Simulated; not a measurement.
The structure below was relaxed with the program, r2SCAN, PAW, cutoff 500 eV, without spin-orbit coupling.

```yaml
crystal:
  lattice:
    - [2.91391, 0.00000, 0.00000]
    - [-1.45696, 2.52352, 0.00000]
    - [0.00000, 0.00000, 4.89345]
  atoms:
    - { symbol: Ga, position: [0.33333, 0.66667, 0.75000] }
    - { symbol: Ga, position: [0.66667, 0.33333, 0.25000] }
```

Find the space group and the Wyckoff positions.

Space group P6₃/mmc (No. 194); a = b = 2.914 Å, c = 4.893 Å, α = β = 90.00°, γ = 120.00°

```json
[
 {"atom": "Ga", "site": "2d", "symmetry": "-6m2", "x": "0.6667", "y": "0.3333", "z": "0.2500"}
]
```

Describe the coordination.

The crystal has 2 atoms in its conventional cell. Cell: a = b = 2.9139 Å, c = 4.8935 Å, α = β = 90.00°, γ = 120.00°. Ga sees 12 Ga at 2.914–2.969 Å (anticuboctahedral). (Neighbours: up to the widest gap in distance over summed covalent radii, below 1.35, at either atom.)

This hexagonal close-packed gallium is a hypothetical phase, made by putting Ga in place of Re in rhenium's structure, and isn't gallium's ordinary orthorhombic form: it was relaxed in the symmetry of its start and not tested for stability.
